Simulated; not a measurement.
# A computed series for LaCoO3: pressure series

Base system: LaCoO3 in the cubic perovskite structure (space group Pm-3m, No. 221; a = 3.778 Å; ferromagnetic).

Cell and atoms are relaxed at each pressure.

The values are results of PBEsol, without spin-orbit coupling, not measurements.

| P (GPa) | V (Å³/atom) |
|---|---|
| -2.00 | 10.895 |
| -1.00 | 10.841 |
| 0.29 | 10.773 |
| 0.68 | 10.752 |
| 1.50 | 10.711 |
| 3.00 | 10.637 |
| 5.00 | 10.543 |
| 7.50 | 10.431 |
| 10.00 | 10.326 |

**Question.** Fit a third-order Birch–Murnaghan equation of state.

**Answer.** Least squares on P(V) = (3B₀/2)[(V₀/V)^(7/3) − (V₀/V)^(5/3)]·[1 + (3/4)(B₀′ − 4)((V₀/V)^(2/3) − 1)] gives V₀ = 10.79 Å³/atom, B₀ = 206 GPa and B₀′ = 4.7.

Load acts through the strain it causes; cell and atoms are relaxed under it. Whether these cells are dynamically stable was not tested. Competing high-pressure phases were not computed. No Hubbard U is applied and the magnetic state is the run's own (LaCoO3 ferromagnetic); other magnetic orders, which need larger cells, were not tried and can change the gap. Many cubic perovskites are stable only at high temperature; tilts and polar distortions were not tested.
